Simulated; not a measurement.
The parent structure is GaS in the beta-GaS type structure (space group P6_3/mmc, No. 194; layered, stacked along the Cartesian z axis).

```xyz
8
Lattice="3.5344 0.0000 0.0000 -1.7672 3.0609 0.0000 0.0000 0.0000 15.0413" Properties=species:S:1:pos:R:3 pbc="T T T"
Ga     0.0000     2.0406     2.5507
Ga     1.7672     1.0203    10.0713
Ga     1.7672     1.0203    12.4907
Ga     0.0000     2.0406     4.9700
S      0.0000     2.0406     8.9795
S      1.7672     1.0203     1.4589
S      1.7672     1.0203     6.0618
S      0.0000     2.0406    13.5825
```

All numbers come from PBEsol-D3(BJ) (PAW; 420 eV plane waves; no spin-orbit coupling).

For the base:

```
Property                 Value
-------------  ---------------
Band gap               1.29 eV
Density             4.15 g/cm³
Gap character  indirect, Γ → M
```

Now apply this change: the layers are restacked (two layers a cell, second turned by 180° and shifted by 2(a₁+a₂)/3, start P6_3/mmc; shifts [u, v] are in units of the layer's in-plane vectors (at 120° in hexagonal layers), while a₁, a₂ are such vectors taken at 60°) and relaxed.

Starting cell:

```
CELL_PARAMETERS angstrom
     -1.76719    -3.06086     0.00000
     -1.76719     3.06086     0.00000
      0.00000     0.00000   -15.04134
ATOMIC_POSITIONS crystal
  S  0.66667 0.33333 0.00000
  Ga 0.33333 0.66667 0.92741
  Ga 0.33333 0.66667 0.76657
  S  0.66667 0.33333 0.69398
  S  0.00000 0.00000 0.50000
  Ga 0.33333 0.66667 0.42741
  Ga 0.33333 0.66667 0.26657
  S  0.00000 0.00000 0.19398
```

### Question
What happens to the band gap, layer repeat distance, density and gap character?

### Answer
The band gap decreases by 0.05 eV to 1.24 eV; the layer repeat distance amounts to 7.44 Å; the density goes up by 0.03 g/cm³, from 4.15 g/cm³ to 4.19 g/cm³; the gap character (in this cell's own zone, which can be folded) goes from indirect, Γ → M to indirect, Γ → L.

No symmetry-breaking start was tried, so stability is untested.
